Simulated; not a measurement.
rock salt GaN, (001) cell, strained to ZnO (GaN held in this type, which need not be the stable form; held in plane at the lattice of ZnO): strain +1.45 and +1.45 % in plane, -1.37 % along the normal after relaxing.

```yaml
crystal:
  lattice:
    - [3.06177, 0.00000, 0.00000]
    - [0.00000, 3.06177, 0.00000]
    - [0.00000, 0.00000, 4.20957]
  atoms:
    - { symbol: Ga, position: [0.00000, 0.00000, 0.00000] }
    - { symbol: N, position: [0.50000, 0.50000, 0.00000] }
    - { symbol: Ga, position: [0.50000, 0.50000, 0.50000] }
    - { symbol: N, position: [0.00000, 0.00000, 0.50000] }
```

Methods: PBE (plane waves to 420 eV, PAW); PBE with spin-orbit coupling (plane waves to 420 eV, PAW); HSE06 (plane waves to 420 eV, PAW); HSE06 with spin-orbit coupling (plane waves to 420 eV, PAW). Geometries and values that name no level are of the first. Values not marked SOC have no spin–orbit coupling; PBE gaps are too small against experiment. Its k-point mesh 10×10×7, Fermi–Dirac width 0.01 eV. HSE06 ran on meshes of its own (7×7×5, 6×6×4); its edges and gaps are taken over the mesh and over extra points off it, mostly where PBE has its edges.

All levels ran on one geometry.

```csv
level,mesh,gap (eV),valence edge over the mean potential (eV),conduction edge (eV)
PBE,10×10×7,0.15,6.31,6.46
HSE06,7×7×5,___,___,___
PBE+SOC,10×10×7,0.15,6.31,6.46
HSE06+SOC,6×6×4,___,___,___
```

**Question.** What belongs in the gaps?

**Answer.** 
- HSE06, gap (eV): 1.34
- HSE06, valence edge over the mean potential (eV): 5.57
- HSE06, conduction edge (eV): 6.91
- HSE06+SOC, gap (eV): 1.34
- HSE06+SOC, valence edge over the mean potential (eV): 5.57
- HSE06+SOC, conduction edge (eV): 6.91
